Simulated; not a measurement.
Consider an 8-atom supercell of Si in the diamond structure (space group Fd-3m, No. 227; a = 5.4336 Å) at its relaxed geometry.

The values are results of Kohn–Sham DFT with the PBEsol functional, run with PAW and 420 eV plane waves, no spin-orbit coupling, earlier PAW set, not measurements.

Base values:

| Property | Value |
|---|---|
| Pressure | 0.0 GPa |

The change: a neutral H interstitial (started 2.22 Å from the nearest host atom), atoms relaxed at fixed cell, starting from a slightly rattled geometry.

### Question
Predict the new final site of the added atom.

### Answer
The final site of the added atom comes out as 1 Si at 1.72 Å.

### Question
Estimate the effect on the largest displacement of a host atom from its site in the perfect cell.

### Answer
The largest displacement of a host atom from its site in the perfect cell comes out as 0.11 Å.

### Question
What does the calculation give for the pressure after the change?

### Answer
The pressure goes from zero to 0.8 GPa.

The magnetic state is the one reached from the starting moments; the real material's order can differ, and small cells can't hold many antiferromagnetic ones. In so small a cell the defect repeats every few ångströms: this is an ordered compound, not a dilute defect. A case with no gap was solved on a k-mesh chosen for an insulator, which is coarse for it. Starting moments died away, wholly or in part, for H interstitial (started 2.22 Å from the nearest host atom); another magnetic solution may exist. The defect cell is spin-polarised and ends with 0.0 μB.
